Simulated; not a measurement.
# Several settings converged on Zr (P-3m1, 2 atoms in the cell)

```yaml
crystal:
  lattice:
    - [1.62308, -2.81125, 0.00000]
    - [1.62308, 2.81125, 0.00000]
    - [0.00000, 0.00000, 5.17575]
  atoms:
    - { symbol: Zr, position: [0.33333, 0.66667, 0.25966] }
    - { symbol: Zr, position: [0.66667, 0.33333, 0.75000] }
```

Base method: PBE (plane waves, PAW).

Base settings: basis.ecutwfc = 420 eV; kpoints.mp_grid.grid = 12 12 7; hamiltonian.xc = pbe; hamiltonian.pseudopotentials = {kind: paw} (the program's default PAW files); scf.occupations.method = gaussian; scf.occupations.width = 0.1 eV.

The count of work is k-points × plane waves × bands × iterations; it is no time. 

**The width of Fermi-Dirac smearing**

In this ladder: kpoints.mp_grid.grid = 20 20 12; scf.occupations.method = fermi_dirac.

Narrow widths need finer meshes than wide ones, so the last steps can hold mesh noise.

Only quantities that move along the ladder and can be compared are tabulated; pressure and forces are left out, as mesh noise rules them at narrow widths.

```csv
scf.occupations.width,free energy less the last step's (meV/atom),energy extrapolated to zero width less the last step's (meV/atom)
1 eV,-2110.59,-150.28
0.5 eV,-535.03,21.98
0.3 eV,-176.24,17.32
0.2 eV,-69.77,7.26
0.1 eV,-12.71,0.64
0.05 eV,0.00,0.00
```

Widest scf.occupations.width that holds the free energy within 5 meV/atom: not settled: the last two steps still differ by 13 meV/atom, over half the tolerance, so the ladder does not show it.

Widest scf.occupations.width that holds the energy extrapolated to zero width within 2 meV/atom of the last step, with all finer ones: 0.1 eV; the step before is off by 7.3 meV/atom.

The extrapolation to zero width removes most of the smearing's effect on the energy.

**The width of Methfessel-Paxton smearing**

In this ladder: kpoints.mp_grid.grid = 20 20 12; scf.occupations.method = methfessel_paxton.

Narrow widths need finer meshes than wide ones, so the last steps can hold mesh noise.

Only quantities that move along the ladder and can be compared are tabulated; pressure and forces are left out, as mesh noise rules them at narrow widths.

```tsv
scf.occupations.width	free energy less the last step's (meV/atom)
1 eV	31.18
0.5 eV	8.16
0.3 eV	2.02
0.2 eV	0.96
0.1 eV	0.18
0.05 eV	0.00
```

Widest scf.occupations.width that holds the free energy within 0.5 meV/atom of the last step, with all finer ones: 0.1 eV; the step before is off by 0.96 meV/atom.

**The mesh under tetrahedron occupations**

In this ladder: scf.occupations.method = tetrahedron; scf.occupations.width = default.

Only quantities that move along the ladder and can be compared are tabulated.

| kpoints.mp_grid.grid | free energy less the last step's (meV/atom) | pressure (GPa) | largest difference of a force vector from the last step's (eV/Å) | count of work / last |
|---|---|---|---|---|
| 5 5 3 | -4.55 | -0.64 | 0.089 | 0.015 |
| 6 6 4 | 3.70 | -0.94 | 0.028 | 0.023 |
| 7 7 4 | 1.27 | -0.85 | 0.004 | 0.027 |
| 9 9 5 | -0.70 | -0.86 | 0.006 | 0.049 |
| 11 11 6 | 0.64 | -0.80 | 0.022 | 0.082 |
| 14 14 8 | 0.12 | -0.80 | 0.011 | 0.16 |
| 18 18 10 | 0.01 | -0.79 | 0.007 | 0.32 |
| 22 22 12 | -0.09 | -0.79 | 0.004 | 0.55 |
| 27 27 15 | 0.00 | -0.79 | 0.000 | 1.0 |

Coarsest kpoints.mp_grid.grid that holds the pressure within 0.1 GPa of the last step, with all finer ones: 7 7 4, at 0.027 of the last step's count of work; the step before is off by 0.14 GPa.

Coarsest kpoints.mp_grid.grid that holds the free energy within 0.5 meV/atom of the last step, with all finer ones: 14 14 8, at 0.16 of the last step's count of work; the step before is off by 0.64 meV/atom.

On the base run: the starting cell has typed, rounded lattice constants, without a prior relaxation at this level. Its lattice was rescaled by up to half a per cent. One atom was moved a little off its site on purpose. The program's pressure includes its estimate of the finite-basis (Pulay) stress.

Left out of this page: 4 runs of the series outside the window shown, repeating another row's setting, or not comparable.

Keys are those of the program.
